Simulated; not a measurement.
Functionals compared on the (110) (indexed on the two-atom tetragonal cell) surface of TiAl in its 1x1 cell (cut with top plane Al + Ti, bottom plane Al + Ti), outermost plane spacing 2.00 Å in the ideal cut, in the program (plane waves, PAW). The structure was relaxed with PBE; the other rows are single points on it, each with its references at the same level. Cutoff 420 eV (500 eV for r2SCAN).

Slab: 12 atoms, Al6Ti6, 10.0 Å thick at the start (thin: gaps and levels are the slab's own); k 10x9x1, smearing 0.1 eV, dipole-corrected; all atoms relaxed; held to the start's symmetry, so lower structures may exist; no spin, no spin-orbit, no U. These notes are the PBE run's.

| functional | surface energy (J/m²) | work function of the top face (eV) | rough cost of the single point |
|---|---|---|---|
| PBE | 1.64 | 4.04 | – |
| LDA | ? | ? | roughly 80 core-seconds |
| PBEsol | 1.83 | 4.10 | around 80 core-seconds (rough) |
| RPBE | 1.50 | 3.94 | around 80 core-seconds (rough) |
| r2SCAN | 1.80 | 4.12 | about 2.4 core-minutes (a rough figure) |

Question: Complete the blanks.

Answer: 
- LDA, surface energy (J/m²): 1.91
- LDA, work function of the top face (eV): 4.24

The program is a quantum-chemistry and plane-wave code.
